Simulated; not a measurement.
Start of a relaxation of (SrO)5/(BaO)3 rock salt (001) superlattice on BaO:

```yaml
crystal:
  lattice:
    - [3.94120, 0.00000, 0.00000]
    - [0.00000, 3.94120, 0.00000]
    - [0.00000, 0.00000, 20.56364]
  atoms:
    - { symbol: Sr, position: [0.00000, 0.00000, 0.00000] }
    - { symbol: O, position: [0.50000, 0.50000, 0.00000] }
    - { symbol: Sr, position: [0.50000, 0.50000, 0.11869] }
    - { symbol: O, position: [0.00000, 0.00000, 0.11869] }
    - { symbol: Sr, position: [0.00000, 0.00000, 0.23737] }
    - { symbol: O, position: [0.50000, 0.50000, 0.23737] }
    - { symbol: Sr, position: [0.50000, 0.50000, 0.35606] }
    - { symbol: O, position: [0.00000, 0.00000, 0.35606] }
    - { symbol: Sr, position: [0.00000, 0.00000, 0.47474] }
    - { symbol: O, position: [0.50000, 0.50000, 0.47474] }
    - { symbol: Ba, position: [0.50000, 0.50000, 0.60185] }
    - { symbol: O, position: [0.00000, 0.00000, 0.60185] }
    - { symbol: Ba, position: [0.00000, 0.00000, 0.73737] }
    - { symbol: O, position: [0.50000, 0.50000, 0.73737] }
    - { symbol: Ba, position: [0.50000, 0.50000, 0.87290] }
    - { symbol: O, position: [0.00000, 0.00000, 0.87290] }
```

These are PBE (plane waves to 420 eV, PAW) values and carry that method's errors. No spin–orbit coupling. Its k-point mesh 6×6×1, Fermi–Dirac width 0.01 eV.

Held fixed: cell quantities a, b, angles; free forces relaxed under 0.02 eV/Å.

Question: What does it relax into, and how much energy is released?

Answer: The energy falls by 0.086 eV, and the end has space group P4/mmm, which the start had and the run cannot lower.

```yaml
crystal:
  lattice:
    - [3.94120, 0.00000, 0.00000]
    - [0.00000, 3.94120, 0.00000]
    - [0.00000, 0.00000, 20.88568]
  atoms:
    - { symbol: Sr, position: [0.00000, 0.00000, 0.99727] }
    - { symbol: O, position: [0.50000, 0.50000, 0.99840] }
    - { symbol: Sr, position: [0.50000, 0.50000, 0.11745] }
    - { symbol: O, position: [0.00000, 0.00000, 0.11703] }
    - { symbol: Sr, position: [0.00000, 0.00000, 0.23737] }
    - { symbol: O, position: [0.50000, 0.50000, 0.23737] }
    - { symbol: Sr, position: [0.50000, 0.50000, 0.35730] }
    - { symbol: O, position: [0.00000, 0.00000, 0.35771] }
    - { symbol: Sr, position: [0.00000, 0.00000, 0.47747] }
    - { symbol: O, position: [0.50000, 0.50000, 0.47635] }
    - { symbol: Ba, position: [0.50000, 0.50000, 0.60363] }
    - { symbol: O, position: [0.00000, 0.00000, 0.60152] }
    - { symbol: Ba, position: [0.00000, 0.00000, 0.73737] }
    - { symbol: O, position: [0.50000, 0.50000, 0.73737] }
    - { symbol: Ba, position: [0.50000, 0.50000, 0.87111] }
    - { symbol: O, position: [0.00000, 0.00000, 0.87322] }
```
